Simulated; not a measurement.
A self-consistent single point of HfCo2 (Fd-3m, 6 atoms in the cell) with the unnamed code

Method: PBEsol, PAW files made with PBE (plane waves; the unnamed code).

This input was run:

Unnamed-code input:
```yaml
# HfCo2
crystal:
  lattice:
    - [0.000000, 3.406268, 3.406268]
    - [3.406268, 0.000000, 3.406268]
    - [3.406268, 3.406268, 0.000000]
  atoms:
    - { symbol: Hf, position: [0.500000, 0.500000, 0.500000], spin: 1.0 }
    - { symbol: Hf, position: [0.750000, 0.750000, 0.750000], spin: 1.0 }
    - { symbol: Co, position: [0.125000, 0.125000, 0.125000], spin: 3.0 }
    - { symbol: Co, position: [0.625000, 0.125000, 0.125000], spin: 3.0 }
    - { symbol: Co, position: [0.125000, 0.125000, 0.625000], spin: 3.0 }
    - { symbol: Co, position: [0.125000, 0.625000, 0.125000], spin: 3.0 }
kpoints:
  mp_grid: { grid: [7, 7, 7] }
hamiltonian:
  xc: pbesol
  pseudopotentials: { paw: { folder: ./paw }, kind: paw }
magnetization:
  spin_polarized: true
scf:
  occupations: { method: fermi_dirac, width: 0.1 eV }
output:
  forces: true
  eigenvalues: true
  stress: true
```

Output, abridged:

```
WARN basis.ecutwfc = 420 eV, the default
Pseudopotentials: kind: paw
Pseudopotential: Hf, paw, valence charge 26
Pseudopotential: Co, paw, valence charge 17
Crystal: 6 atoms, lattice volume = 79.044 Å³
Basis set: ecut = 420 eV, 1471 PW (Γ), exchange–correlation on 72×72×72 points (8 copies of the dense FFT grid, shifted against one another)
Bands: 81, of which v1, the nominal top of the filled ones, is band 60 counted from 1 (59 counted from 0)
Symmetry: 48 space group operations
Space group: Fd-3m (ITA 227), of the structure as read, at distance tolerance 4.3e-5 Å
Magnetic group: BNS 227.128 (UNI 1630), of the structure as read, at distance tolerance 4.3e-5 Å
k-points: 20 of 343
PAW frozen core: Hf, regenerated for the run's functional, and the local potential with it
PAW frozen core: Co, regenerated for the run's functional, and the local potential with it
Initial density: superposition of atomic densities (chi_scale 0.1, normalization cell, long waves kept (reshape's long-wave potential 0.00 eV rms))
Starting moments: Σ|m| = 14 μB on 6 of 6 sites
Initial wavefunctions: pseudopotential atomic-orbital guess
Eigensolver: davidson
Functional: x = pbesol(κ = 0.804, μ = 0.12345679012345678), c = pbesol(β = 0.046)
SCF iter   1: F=—  HF=-51580.096035 eV  |F-HF|=—  |Δ(HF+E_count)|=         —  Δρ=2.91e-1 (↑2.91e-1 ↓8.37e-2)  dr2=3.08e1  dr2_m=2.35e1  M=4.204 μB ∫|m|=4.803 μB  β_m=0.30  ethr=3.10e-3  ⟨swp⟩=6.0  Hψ=11123  notcnv=0  defer=9
Mixer restart at iter 1: flushing history
all-band conjugate gradients solve this SCF's bands
preconditioner: auto → Kerker (q_TF=auto, 2.925 Å⁻¹)
spin=Collinear: Kerker preconditioning applied to the charge; magnetization (m = ρ↑ − ρ↓) channel mixes plain (no charge-response kernel on spin).
SCF iter   2: F=—  HF=-51569.312369 eV  |F-HF|=—  |Δ(HF+E_count)|=    1.08e1  Δρ=1.29e-1 (↑1.29e-1 ↓1.13e-1)  dr2=7.97e-1  dr2_m=1.04e1  M=4.213 μB ∫|m|=4.999 μB  β_m=0.42  ethr=3.10e-3  ⟨swp⟩=3.9  Hψ=7183  notcnv=0  defer=296
   [... lines left out ...]
SCF iter  16: F=-51572.114059 eV  HF=-51572.114059 eV  |F-HF|=2.03e-7  |Δ(HF+E_count)|=   4.06e-8  Δρ=8.86e-6 (↑8.86e-6 ↓6.65e-6)  dr2=2.44e-7  dr2_m=3.61e-9  M=0.917 μB ∫|m|=1.261 μB  β_m=0.92  ethr=2.85e-9  ⟨swp⟩=2.9  Hψ=5190  notcnv=0  defer=300
SCF iter  17: F=-51572.114059 eV  HF=-51572.114059 eV  |F-HF|=2.36e-8  |Δ(HF+E_count)|=   2.65e-8  Δρ=4.46e-6 (↑3.41e-6 ↓4.46e-6)  dr2=4.26e-8  dr2_m=3.52e-10  M=0.915 μB ∫|m|=1.258 μB  β_m=0.94  ethr=2.03e-10  ⟨swp⟩=3.8  Hψ=6197  notcnv=0  defer=300
SCF iter  18: F=-51572.114059 eV  HF=-51572.114059 eV  |F-HF|=1.03e-7  |Δ(HF+E_count)|=   1.37e-8  Δρ=6.52e-6 (↑5.33e-6 ↓6.52e-6)  dr2=1.10e-7  dr2_m=3.06e-10  M=0.914 μB ∫|m|=1.258 μB  β_m=0.74  ethr=3.55e-11  ⟨swp⟩=2.6  Hψ=4420  notcnv=0  defer=300
SCF iter  19: F=-51572.114059 eV  HF=-51572.114059 eV  |F-HF|=4.95e-10  |Δ(HF+E_count)|=   6.41e-9  Δρ=3.72e-7 (↑3.46e-7 ↓3.72e-7)  dr2=3.90e-10  dr2_m=4.66e-13  M=0.914 μB ∫|m|=1.257 μB  ethr=3.55e-11  ⟨swp⟩=15.3  Hψ=20934  notcnv=0
SCF 1 converged in 19 iterations: F = -51572.114059 eV  dr2 = 3.90e-10
WARN: the starting moments were not kept: the SCF closed with an absolute magnetisation of 1.2e0 μB, where they sum to 14 μB in size (6 sites) …
SCF converged after 19 iterations
Magnetization: 0.9137 μB (60.4569 up, 59.5431 down)
Absolute magnetization: 1.2581 μB (∫|ρ↑−ρ↓|, with the PAW one-centre terms)
Spin contamination: 0.0282 ħ² per cell (⟨S²⟩ above its minimum at these occupations)
Per-site moments (μB): [-0.0431, -0.0431, 0.2702, 0.2702, 0.2702, 0.2702]
Free energy (F): -51572.114059 eV
Harris-Foulkes:  -51572.114059 eV  (|F-HF|=4.95e-10)
Internal energy: -51571.848485 eV  (E = F + TS)
E sigma→0 (E₀):  -51571.981272 eV
Entropy (-TS):   -0.265574 eV (-44.262 meV/atom)
Fermi energy:    20.468388 eV
--- Per-component energies (eV) ---
  E_band       = -728.511962
  E_kinetic    = 1997.966293
  E_local      = -21869.268691  (includes V_loc(G=0)·N_el)
  E_nonlocal   = 1868.190547
  E_hartree    = 10297.691944
  E_xc         = -902.554925
  E_vxc        = -991.663958  (∫ρ·V_xc dr)
  E_paw        = -21301.311912  (= ΣΔE_a)
  E_vpaw       = -2329.122763  (= ΣTr[D̂ρ^β])
  E_aug_tail   = 0.000172  (compensation charges beyond the density's cutoff)
  E_ewald      = -21665.817704
   [... lines left out ...]
  max |Σ_I F_I| component: 3.01e-17 eV/Å
--- Stress (GPa, compression-positive) ---
       -3.353315       0.000000       0.000000
        0.000000      -3.353315       0.000000
        0.000000      -0.000000      -3.353315
  P = ⅓ Tr σ = -3.3533 GPa (-33.533 kbar)
  The stress holds the Pulay correction. Without it, at fixed plane waves, as pw.x and ABINIT print it: P = -3.4632 GPa
--- Band table (eV; the first three rows and the last of 40) ---
  k-point 0 ↑: bands = ["-74.2728", "-74.2161", "-74.2161", "-74.2161", "-41.1934", "-41.0909", "-37.9956", "-37.7566", "-37.7566", "-37.7566", "-37.6626", "-37.6626", "-37.5513", "-37.5513", "-37.5513", "-37.5291", "-37.5291", "-37.5291", [...]
  k-point 1 ↑: bands = ["-74.2707", "-74.2182", "-74.2161", "-74.2161", "-41.1899", "-41.0946", "-37.9835", "-37.7553", "-37.7515", "-37.7515", "-37.6597", "-37.6597", "-37.5648", "-37.5541", "-37.5541", "-37.5343", "-37.5343", "-37.5291", [...]
  k-point 2 ↑: bands = ["-74.2653", "-74.2236", "-74.2161", "-74.2161", "-41.1806", "-41.1044", "-37.9535", "-37.7510", "-37.7399", "-37.7399", "-37.6495", "-37.6495", "-37.5993", "-37.5695", "-37.5695", "-37.5410", "-37.5410", "-37.5291", [...]
  k-point 19 ↓: bands = ["-73.9281", "-73.9201", "-73.8955", "-73.8955", "-41.1697", "-41.1551", "-37.5265", "-37.4821", "-37.3805", "-37.3758", "-37.3483", "-37.3336", "-37.3090", "-37.3017", "-37.2653", "-37.2642", "-37.2638", "-37.2389", [...]
```

The run converged in 19 iterations.

The starting cell comes from a database of computed structures (which also holds hypothetical and non-ambient phases and stackings), without a prior relaxation at this level. Its lattice was rescaled by a random factor within 2.5 % of one. Spin-orbit coupling is off. The moments shrank to a small part of their start, a low-spin state that need not be the lowest. The program warned that a starting moment was not kept. With a pressure of about -3 GPa the cell is away from its equilibrium volume at this level. The unnamed code's pressure includes its estimate of the finite-basis (Pulay) stress.

Cost on one core of a shared machine: roughly 70 s.
